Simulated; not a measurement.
Electronic density of states of amorphous Hf18O39Y2, density 8.75 g/cm³, on a 2×2×2 Γ-centred mesh with a Gaussian width of 0.1 eV; energies count from the Fermi level, whose place inside the gap is arbitrary. Cell and mesh are small, so fine structure isn't converged. These are PBE, scalar-relativistic without spin-orbit coupling (plane waves to 420 eV, PAW) values and carry that method's errors. Sampling: a 2×2×2 Γ-centred mesh; Fermi-Dirac width 0.02 eV; no spin polarisation. At PBE the levels at the filled edge of the gap are localised (band-tail or defect states), and the nearest spread-out levels lie 3.9 eV apart at the zone centre.

It comes from a melt-quench run on a machine-learned potential (CHGNet), relaxed afterwards by DFT. O atoms were pushed apart under 1.9 Å during the dynamics, to hinder bonds among them. The hot cell started wider than the set density and was brought back towards it in steps. It is the lowest in DFT energy of 2 quenches. It is a model cell: composition and starting density were chosen by hand, and all elements were melted together. No dispersion term was used. Its density started from a set value of 8.63 and ended at 8.75 g/cm³. The simulated quench (nominally 450 K/ps over its main leg) is rapid and tends to freeze in more defects than a deposited or slowly cooled glass has. A cell of this size samples the disorder only roughly. Volume and shape were free in the relaxation. Stress components on the final sampling reach 6.0 GPa. On a 2×2×2 Γ-centred mesh force components of up to 0.12 eV/Å stay, since the relaxation ran on the zone centre alone. Cycles of charging lowered its energy after that relaxation.

| E - EF (eV) | states/(eV atom) |
|---|---|
| -12.00 | 4.79 |
| -11.90 | 3.39 |
| -11.80 | 0.81 |
| -11.70 | 0.05 |
| -11.60 | 0.00 |
| -11.50 | 0.00 |
| -11.40 | 0.00 |
| -11.30 | 0.00 |
| -11.20 | 0.00 |
| -11.10 | 0.00 |
| -11.00 | 0.00 |
| -10.90 | 0.00 |
| -10.80 | 0.00 |
| -10.70 | 0.00 |
| -10.60 | 0.00 |
| -10.50 | 0.00 |
| -10.40 | 0.00 |
| -10.30 | 0.00 |
| -10.20 | 0.00 |
| -10.10 | 0.00 |
| -10.00 | 0.00 |
| -9.90 | 0.00 |
| -9.80 | 0.00 |
| -9.70 | 0.00 |
| -9.60 | 0.00 |
| -9.50 | 0.00 |
| -9.40 | 0.00 |
| -9.30 | 0.00 |
| -9.20 | 0.00 |
| -9.10 | 0.00 |
| -9.00 | 0.00 |
| -8.90 | 0.00 |
| -8.80 | 0.00 |
| -8.70 | 0.00 |
| -8.60 | 0.00 |
| -8.50 | 0.00 |
| -8.40 | 0.00 |
| -8.30 | 0.00 |
| -8.20 | 0.00 |
| -8.10 | 0.00 |
| -8.00 | 0.00 |
| -7.90 | 0.00 |
| -7.80 | 0.00 |
| -7.70 | 0.00 |
| -7.60 | 0.00 |
| -7.50 | 0.00 |
| -7.40 | 0.00 |
| -7.30 | 0.00 |
| -7.20 | 0.03 |
| -7.10 | 0.20 |
| -7.00 | 0.41 |
| -6.90 | 0.48 |
| -6.80 | 0.55 |
| -6.70 | 0.54 |
| -6.60 | 0.55 |
| -6.50 | 0.61 |
| -6.40 | 0.61 |
| -6.30 | 0.64 |
| -6.20 | 0.68 |
| -6.10 | 0.69 |
| -6.00 | 0.74 |
| -5.90 | 0.77 |
| -5.80 | 0.80 |
| -5.70 | 0.80 |
| -5.60 | 0.81 |
| -5.50 | 0.77 |
| -5.40 | 0.75 |
| -5.30 | 0.78 |
| -5.20 | 0.82 |
| -5.10 | 0.81 |
| -5.00 | 0.75 |
| -4.90 | 0.80 |
| -4.80 | 0.82 |
| -4.70 | 0.83 |
| -4.60 | 0.84 |
| -4.50 | 0.80 |
| -4.40 | 0.82 |
| -4.30 | 0.83 |
| -4.20 | 0.85 |
| -4.10 | 0.91 |
| -4.00 | 0.87 |
| -3.90 | 0.84 |
| -3.80 | 0.90 |
| -3.70 | 0.86 |
| -3.60 | 0.95 |
| -3.50 | 0.96 |
| -3.40 | 0.89 |
| -3.30 | 0.92 |
| -3.20 | 0.97 |
| -3.10 | 0.97 |
| -3.00 | 0.97 |
| -2.90 | 0.99 |
| -2.80 | 0.97 |
| -2.70 | 0.90 |
| -2.60 | 0.81 |
| -2.50 | 0.74 |
| -2.40 | 0.71 |
| -2.30 | 0.67 |
| -2.20 | 0.58 |
| -2.10 | 0.44 |
| -2.00 | 0.28 |
| -1.90 | 0.23 |
| -1.80 | 0.15 |
| -1.70 | 0.04 |
| -1.60 | 0.00 |
| -1.50 | 0.00 |
| -1.40 | 0.00 |
| -1.30 | 0.00 |
| -1.20 | 0.00 |
| -1.10 | 0.00 |
| -1.00 | 0.00 |
| -0.90 | 0.00 |
| -0.80 | 0.00 |
| -0.70 | 0.00 |
| -0.60 | 0.00 |
| -0.50 | 0.00 |
| -0.40 | 0.00 |
| -0.30 | 0.00 |
| -0.20 | 0.00 |
| -0.10 | 0.00 |
| 0.00 | 0.00 |
| 0.10 | 0.00 |
| 0.20 | 0.00 |
| 0.30 | 0.00 |
| 0.40 | 0.00 |
| 0.50 | 0.00 |
| 0.60 | 0.00 |
| 0.70 | 0.00 |
| 0.80 | 0.00 |
| 0.90 | 0.00 |
| 1.00 | 0.00 |
| 1.10 | 0.00 |
| 1.20 | 0.00 |
| 1.30 | 0.00 |
| 1.40 | 0.00 |
| 1.50 | 0.00 |
| 1.60 | 0.00 |
| 1.70 | 0.05 |
| 1.80 | 0.15 |
| 1.90 | 0.12 |
| 2.00 | 0.03 |
| 2.10 | 0.08 |
| 2.20 | 0.19 |
| 2.30 | 0.27 |
| 2.40 | 0.36 |
| 2.50 | 0.41 |
| 2.60 | 0.47 |
| 2.70 | 0.50 |
| 2.80 | 0.58 |
| 2.90 | 0.58 |
| 3.00 | 0.53 |
| 3.10 | 0.57 |
| 3.20 | 0.58 |
| 3.30 | 0.62 |
| 3.40 | 0.65 |
| 3.50 | 0.71 |
| 3.60 | 0.69 |
| 3.70 | 0.64 |
| 3.80 | 0.66 |
| 3.90 | 0.72 |
| 4.00 | 0.68 |
| 4.10 | 0.64 |
| 4.20 | 0.72 |
| 4.30 | 0.69 |
| 4.40 | 0.65 |
| 4.50 | 0.64 |
| 4.60 | 0.71 |
| 4.70 | 0.79 |
| 4.80 | 0.75 |
| 4.90 | 0.62 |
| 5.00 | 0.57 |

The level gap on this mesh is 3.58 eV; the broadening fills part of it in the curve.
